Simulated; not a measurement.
Take Sn in the diamond structure (space group Fd-3m, No. 227; a = 6.567 Å) as the base. Axes: x, y, z lie along the cube axes.

All numbers come from plane-wave PAW DFT at the r2SCAN level (unnamed code 500 eV), no spin-orbit coupling.

Strains are applied to the cell and any free atomic positions relax; under biaxial strain the out-of-plane vector relaxes too.

One change was made to it. Results:

```json
[
 {"quantity": "shortest interatomic distance", "base": "2.843 Å", "after": "2.878 Å"},
 {"quantity": "energy relative to the base (free energy F)", "base": "0 meV/atom", "after": "+8.9 meV/atom"},
 {"quantity": "pressure (mean of the normal stresses, compression positive)", "base": "0.0 GPa", "after": "-1.4 GPa"}
]
```

Question: Which change produced these results?
A. uniaxial strain ε_zz = +3.85 %
B. uniaxial strain ε_yy = +3.56 %
C. biaxial strain −2.10 %, plane normal [001], relaxed out of plane

Answer: B, uniaxial strain ε_yy = +3.56 %. For comparison, the energy relative to the base in the other runs: biaxial strain −2.10 %, plane normal [001], relaxed out of plane gives +7.0 meV/atom; uniaxial strain ε_zz = +3.85 % gives +10 meV/atom.

No phonon test of stability was made.
